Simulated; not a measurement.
Terminations of the (211) face of tetragonal WSi2 against the chemical potential of W. Δμ(W) runs from -1.02 eV (Si-rich) to 0 (W-rich), a span set by the bulk's formation energy; reservoirs: silicon, bcc W. Values are surface energies in J/m², without vibrational terms. Labels give the top and bottom planes; other terminations than these are not in the comparison.

Computed with PBE (plane waves to 420 eV, PAW).

```json
[
 {"Δμ(W) (eV)": "-1.02", "Si / Si (stoichiometric)": "2.31", "W / W (excess 1 W)": "3.23"},
 {"Δμ(W) (eV)": "-0.82", "Si / Si (stoichiometric)": "2.31", "W / W (excess 1 W)": "3.17"},
 {"Δμ(W) (eV)": "-0.61", "Si / Si (stoichiometric)": "2.31", "W / W (excess 1 W)": "3.12"},
 {"Δμ(W) (eV)": "-0.41", "Si / Si (stoichiometric)": "2.31", "W / W (excess 1 W)": "3.06"},
 {"Δμ(W) (eV)": "-0.20", "Si / Si (stoichiometric)": "2.31", "W / W (excess 1 W)": "3.00"},
 {"Δμ(W) (eV)": "0.00", "Si / Si (stoichiometric)": "2.31", "W / W (excess 1 W)": "2.95"}
]
```
